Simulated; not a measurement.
Data:

```yaml
crystal:
  lattice:
    - [2.59522, 0.00000, 0.00000]
    - [-1.29761, 2.24752, 0.00000]
    - [0.00000, 0.00000, 5.79673]
  atoms:
    - { symbol: B, position: [0.50000, 0.50000, 0.16667] }
    - { symbol: B, position: [0.50000, 0.00000, 0.50000] }
    - { symbol: B, position: [0.00000, 0.50000, 0.83333] }
    - { symbol: N, position: [0.50000, 0.50000, 0.66667] }
    - { symbol: N, position: [0.50000, 0.00000, 0.00000] }
    - { symbol: N, position: [0.00000, 0.50000, 0.33333] }
```

No spin polarisation.

Hole doping at 3.0×10^21 cm⁻³ (0.101 per cell), with a uniform compensating background at fixed cell and a 300 K Fermi–Dirac width.

Computed with PBEsol, PAW, 420 eV (no spin-orbit coupling). k-mesh 20×20×8 (Γ-centred); smearing 0.0259 eV (Fermi–Dirac).

Problem. Predict the Fermi level relative to the doped band's edge (positive inside the band; to 0.05 eV).

Solution. +0.65 eV.

Problem. What is the computed gap character?

Solution. Indirect, Γ → M.

Charged cell with a jellium background: band edges are those of the host's band count, energies are not comparable with the neutral cell, and many-body gap narrowing is missing. Whether these cells are dynamically stable was not tested. The cell was made from BN (space group P6_422, No. 181; a hypothetical phase, not in the database extracts checked) by this change: holes 3.0×10^21 cm⁻³.
